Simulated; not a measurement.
Results of r²SCAN+rVV10 (PAW) for cubic perovskite SrHfO3 (cubic high-temperature phase).

Settings: plane-wave cutoff 560 eV, 8×8×8 k mesh, Fermi–Dirac smearing 0.01 eV, scalar-relativistic PAW data made under PBE.

Computed at the level's own relaxed cell.

### Question
What does this level give for the band gap, smallest direct gap on the k points sampled and lattice parameter a?

### Answer

- band gap = 4.37 eV
- smallest direct gap on the k points sampled = 4.57 eV
- lattice parameter a = 4.108 Å

Note: held by symmetry at 0 K, a high-temperature phase can be a saddle point.

Spin–orbit coupling is not included.

The computed numbers hold no vibrational or temperature effects.

It cost about 21 core-seconds (a rough figure) of CPU time.

The program is a first-principles code.
